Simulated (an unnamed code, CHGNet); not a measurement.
For tetragonal perovskite PbTiO3, the machine-learned potential CHGNet-r²SCAN (trained on r²SCAN data) gives:

- equilibrium lattice constant a: 3.889 Å
- c axis length: 4.252 Å

What does r²SCAN+rVV10 in the unnamed code (PAW) give for the same quantities?


- lattice constant a: 3.875 Å (shrinks by 0.4 %)
- lattice parameter c: 4.212 Å (shrinks by 0.9 %)

For comparison: lattice constant a 3.88 Å (measured, 0 K, extrapolated to 0 K; as tabulated in Zhang et al. (2017), arXiv:1702.04817); lattice parameter c 4.155 Å (measured, 0 K, extrapolated to 0 K; as tabulated in Zhang et al. (2017), arXiv:1702.04817).

Changes are worked out from the printed values.

Unless a cell is named, each level is at its own relaxed cell (CHGNet-r²SCAN 12.86, r²SCAN+rVV10 12.65 Å³/atom).

Levels without +SOC leave out spin–orbit coupling, which shifts energies and cells of such heavy elements.

Caveat: the unnamed code's density-functional and Hartree–Fock values are scalar-relativistic unless marked +SOC, with PAW data made under PBE.

The unnamed code is a quantum-chemistry and plane-wave program.
